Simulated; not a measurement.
Start from BaTiO3 (space group P4mm, No. 99; a = 3.9554 Å, c = 4.0442 Å). Axes: x, y, z lie along a, b, c of the conventional cell.

Modification: strain tensor (xx, yy, zz, yz, xz, xy) = (+0.23, −0.63, +1.02, +1.33, +0.32, −1.00) %, atoms relaxed at fixed cell.

Levels (PAW): PBEsol (420 eV, no spin-orbit coupling); r2SCAN (500 eV, no spin-orbit coupling).

The geometry is relaxed with PBEsol.

| Property | Result |
|---|---|
| PBEsol band gap | 2.01 eV |
| PBEsol smallest direct gap | 2.43 eV |
| PBEsol width of the top valence band | 1.18 eV |

Question: What does r2SCAN give at this geometry for the band gap, smallest direct gap and width of the top valence band?

Answer: The band gap rises by 0.41 eV (2.01 eV → 2.42 eV); the smallest direct gap rises by 0.41 eV (2.43 eV → 2.84 eV); the width of the top valence band goes up by 0.02 eV, from 1.18 eV to 1.20 eV.

Single points use the geometry relaxed with PBEsol. No phonon test of stability was made. The final runs are not spin-polarised.
